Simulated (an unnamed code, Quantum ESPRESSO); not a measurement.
An unnamed-code input for a self-consistent single point of AlV2C (P6_3/mmc, 8 atoms in the cell) (DFT, PBEsol, plane waves, PAW files made with PBE):

Unnamed-code input:
```yaml
crystal:
  lattice:
    - [2.874895, 0.000000, 0.000000]
    - [-1.437447, 2.489732, 0.000000]
    - [0.000000, 0.000000, 13.047159]
  atoms:
    - { symbol: Al, position: [0.333333, 0.666667, 0.250000] }
    - { symbol: Al, position: [0.666667, 0.333333, 0.750000] }
    - { symbol: V, position: [0.333333, 0.666667, 0.586380] }
    - { symbol: V, position: [0.666667, 0.333333, 0.413620] }
    - { symbol: V, position: [0.666667, 0.333333, 0.086380] }
    - { symbol: V, position: [0.333333, 0.666667, 0.913620] }
    - { symbol: C, position: [0.000000, 0.000000, 0.000000] }
    - { symbol: C, position: [0.000000, 0.000000, 0.500000] }
basis:
  ecutwfc: 30.9 Ry
kpoints:
  mp_grid:
    grid: [11, 11, 2]
hamiltonian:
  xc: pbesol
  pseudopotentials:
    paw: { folder: ./paw }
    kind: paw
scf:
  occupations:
    method: fermi_dirac
    width: 0.0073 Ry
output:
  forces: true
  eigenvalues: true
  stress: true
```

### Question
Give the Quantum ESPRESSO input for the same structure, mesh, smearing and functional.

### Answer
One input that does it (others would too):

```fortran
&CONTROL
   calculation = 'scf',
   prefix = 'scf',
   outdir = './tmp',
   pseudo_dir = './',
   tprnfor = .true.,
   tstress = .true.,
/
&SYSTEM
   ibrav = 0,
   nat = 8,
   ntyp = 3,
   ecutwfc = 50,
   ecutrho = 400,
   occupations = 'smearing',
   smearing = 'fermi-dirac',
   degauss = 0.0073499,
/
&ELECTRONS
   conv_thr = 1e-10,
   mixing_beta = 0.4,
/
ATOMIC_SPECIES
Al    26.9815  al_pbesol_v1.uspp.F.UPF
V     50.9415  v_pbesol_v1.4.uspp.F.UPF
C     12.0110  c_pbesol_v1.2.uspp.F.UPF
ATOMIC_POSITIONS {crystal}
Al    0.333333333    0.666666667    0.250000000
Al    0.666666667    0.333333333    0.750000000
V     0.333333333    0.666666667    0.586380000
V     0.666666667    0.333333333    0.413620000
V     0.666666667    0.333333333    0.086380000
V     0.333333333    0.666666667    0.913620000
C     0.000000000    0.000000000    0.000000000
C     0.000000000    0.000000000    0.500000000
K_POINTS {automatic}
11 11 2  0 0 0
CELL_PARAMETERS {angstrom}
   2.874894940     0.000000000     0.000000000
  -1.437447470     2.489732052     0.000000000
   0.000000000     0.000000000    13.047159000
```

Basis, cutoffs, solver keys and any potentials are the target program's own. This input uses DFT, PBEsol, plane waves, GBRV 1.5 ultrasoft (PBESOL) pseudopotentials. The width in Ry is rounded to four decimals.

The starting cell comes from a database of computed structures (which also holds hypothetical and non-ambient phases and stackings), without a prior relaxation at this level. Its lattice was rescaled by a random factor within 2.5 % of one.
